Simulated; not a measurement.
zinc blende MgTe, (110) cell, strained to HgSe (MgTe held in this type, which need not be the stable form; held in plane at the lattice of HgSe): strain -3.81 and -3.88 % in plane, +3.79 % along the normal after relaxing.

```yaml
crystal:
  lattice:
    - [4.42790, 0.00000, 0.00000]
    - [0.00000, 6.25722, 0.00000]
    - [0.00000, 0.00000, 4.77776]
  atoms:
    - { symbol: Mg, position: [0.00000, 0.99195, 0.00000] }
    - { symbol: Te, position: [0.50000, 0.25805, 0.00000] }
    - { symbol: Mg, position: [0.50000, 0.49195, 0.50000] }
    - { symbol: Te, position: [0.00000, 0.75805, 0.50000] }
```

Levels used, each named beside its values: PBE (plane waves to 420 eV, PAW); PBE with spin-orbit coupling (plane waves to 420 eV, PAW); HSE06 (plane waves to 420 eV, PAW); HSE06 with spin-orbit coupling (plane waves to 420 eV, PAW). Geometries and values that name no level are of the first. Values not marked SOC have no spin–orbit coupling. Its k-point mesh 7×5×7, Fermi–Dirac width 0.01 eV. HSE06 ran on meshes of its own (5×3×4, 4×3×4); its edges and gaps are taken over the mesh and over extra points off it, mostly where PBE has its edges.

All levels ran on one geometry.

```tsv
level	mesh	gap (eV)	valence edge over the mean potential (eV)	conduction edge (eV)
PBE	7×5×7	2.22	-0.01	2.21
HSE06	5×3×4	3.06	-0.53	2.52
PBE+SOC	7×5×7	2.02	0.20	2.22
HSE06+SOC	4×3×4	2.83	-0.31	2.52
```
